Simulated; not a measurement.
Start of a relaxation of MoSi2N4-NoverMo on MoSi2N4-NoverMo on MoSi2N4-NoverMo (facing atoms over hollows or bridges):

```xyz
21
Lattice="2.8859 0.0000 0.0000 -1.4430 2.4993 0.0000 0.0000 0.0000 45.2000" Properties=species:S:1:pos:R:3 pbc="T T T"
N      0.0000     1.6662     9.0000
Si     0.0000     0.0000     9.5000
N      0.0000     0.0000    11.2500
Mo     0.0000     1.6662    12.5000
N      0.0000     0.0000    13.7500
Si     0.0000     0.0000    15.5000
N      0.0000     1.6662    16.0000
N      0.0000     0.0000    19.1000
Si     0.0000     1.6662    19.6000
N      0.0000     1.6662    21.3500
Mo     0.0000     0.0000    22.6000
N      0.0000     1.6662    23.8500
Si     0.0000     1.6662    25.6000
N      0.0000     0.0000    26.1000
N      0.0000     1.6662    29.2000
Si     0.0000     0.0000    29.7000
N      0.0000     0.0000    31.4500
Mo     0.0000     1.6662    32.7000
N      0.0000     0.0000    33.9500
Si     0.0000     0.0000    35.7000
N      0.0000     1.6662    36.2000
```

Calculation: PBE+D3(BJ) (plane waves to 420 eV, PAW). Spin–orbit coupling is left out; the runs are not spin-polarised. Its k-point mesh 12×12×1, Fermi–Dirac width 0.01 eV. A dipole correction is on.

Held fixed: the whole cell; free forces relaxed under 0.012 eV/Å.

Q: What does it relax into, and how much energy is released?

A: The energy falls by 0.052 eV, and the end has space group P-6m2, which the start had and the run cannot lower; the largest move of an atom within the cell is 0.254 Å (N15).

```xyz
21
Lattice="2.8859 0.0000 0.0000 -1.4430 2.4993 0.0000 0.0000 0.0000 45.2000" Properties=species:S:1:pos:R:3 pbc="T T T"
N      0.0000     1.6662     9.2041
Si     0.0000     0.0000     9.7293
N      0.0000     0.0000    11.4800
Mo     0.0000     1.6662    12.7330
N      0.0000     0.0000    13.9857
Si     0.0000     0.0000    15.7355
N      0.0000     1.6662    16.2538
N      0.0000     0.0000    19.0793
Si     0.0000     1.6662    19.5976
N      0.0000     1.6662    21.3475
Mo     0.0000     0.0000    22.6000
N      0.0000     1.6662    23.8525
Si     0.0000     1.6662    25.6024
N      0.0000     0.0000    26.1207
N      0.0000     1.6662    28.9462
Si     0.0000     0.0000    29.4645
N      0.0000     0.0000    31.2143
Mo     0.0000     1.6662    32.4670
N      0.0000     0.0000    33.7200
Si     0.0000     0.0000    35.4707
N      0.0000     1.6662    35.9959
```
